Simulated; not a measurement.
BeS: response to strain

Consider BeS in the zinc blende structure (space group F-43m, No. 216; a = 4.838 Å). Axes: x, y, z lie along the cube axes.

Strains are applied to the cell and any free atomic positions relax; under biaxial strain the out-of-plane vector relaxes too.

Computed with PBEsol, no SOC.

Notes on the quantities. pressure: mean of the normal stresses, compression positive.

| case | pressure | gap character | band gap | electron mass |
|---|---|---|---|---|
| base | 0.00 GPa | – | 2.91 eV | 0.80 mₑ along k, 0.28 mₑ across (at X) |
| biaxial strain −0.41 %, plane normal [001], relaxed out of plane | 0.48 GPa | indirect, Γ → X | 2.86 eV | 0.80 mₑ along k, 0.28 mₑ across (at X) |
| uniaxial strain ε_xx = −4.29 % | 4.59 GPa | indirect, Γ → M | 2.42 eV | 0.70 mₑ along k, 0.29 mₑ across (at X) |
| uniaxial strain ε_zz = −3.27 % | 3.42 GPa | indirect, Γ → M | 2.54 eV | 0.74 mₑ along k, 0.29 mₑ across (at X) |
| tensor shear ε_xz = +0.57 % | 0.01 GPa | indirect, Γ → X | 2.86 eV | – |

Effective masses come from finite differences of ±0.01 Å⁻¹. Along k means along the line from Γ to the band edge. No phonon test of stability was made. k-point labels follow each cell's own Brillouin zone.
